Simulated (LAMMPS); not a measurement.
Symmetric tilt boundaries about [1-10] in SiC (zinc blende) at 0 K, each the lowest of many starting structures.

Method: classical force field (static), pair style vashishta, file SiC.vashishta (LAMMPS).

```csv
rotation (°),energy,Σ,excess volume,plane
38.9,2.33 J/m²,9,0.36 Å,(114)
70.5,2.15 J/m²,3,0.39 Å,(112)
109,0.084 J/m²,3,0.04 Å,(111)
130,2.22 J/m²,11,0.15 Å,(332)
```

Caution: in zinc blende a boundary also has a polarity, which the axes of the two grains fix.

Caution (rows 109; 130): the lowest energy was reached by under three starts, so a lower structure may have been missed.
